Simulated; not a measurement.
## SiO2: energy against strain

SiO2 (rutile, P4_2/mnm, 7.657 Å³/atom at rest, c along z) under a strain ε along c (axis z), the other axes held. LDA in a plane-wave DFT program (PAW, default set), 420 eV, 8×8×12 Γ-centred mesh, Fermi-Dirac smearing 0.05 eV; ions are relaxed within the symmetry of each cell.

Here s stands for strain and y for E less E0.

```csv
strain (%),E less E0 (meV/atom)
-1.20,2.65
-0.60,0.66
0.00,0.00
0.60,0.64
1.20,2.48
3.00,?
```

Problem. Using a parabola, estimate the missing y at s = 3.00 from the other rows, showing the fit.

Solution. Least squares gives y = 0.006 - 0.0600·s + 1.7778·s². Residuals (row less fit): 0.012, -0.022, -0.006, 0.030, -0.014; standard error 0.030 (degrees of freedom: 2). Twice the quadratic coefficient over the volume, 2 × 1.7778 meV × 10⁴ × 0.1602 / 7.657 Å³, is the elastic constant C33 = 744 ± 9 GPa. At the withheld row, y = 0.006 - 0.0600 × 3.0 + 1.7778 × 3.0² = 15.826 meV/atom. The calculation gives 15.02 meV/atom, 0.806 meV/atom below the prediction (5.4 % of the range of y in the table). The row lies outside the fitted rows, so this is an extrapolation. From the scatter of the fitted rows alone, a prediction at this place has a standard error of 0.191 meV/atom, so the miss is 4.2 times that.

One order more, fitted to all 11 runs of the series, follows each within 0.02, so the miss is the next term of a smooth law. SiO2 is here stishovite, a high-pressure form. Rows are the converged runs of the series near zero and its far end; series whose fitted rows scatter by over a few per cent of the range, as at a crossing or softening among them, aren't shown in this form. Most that stay on the fit to the last digits aren't either.
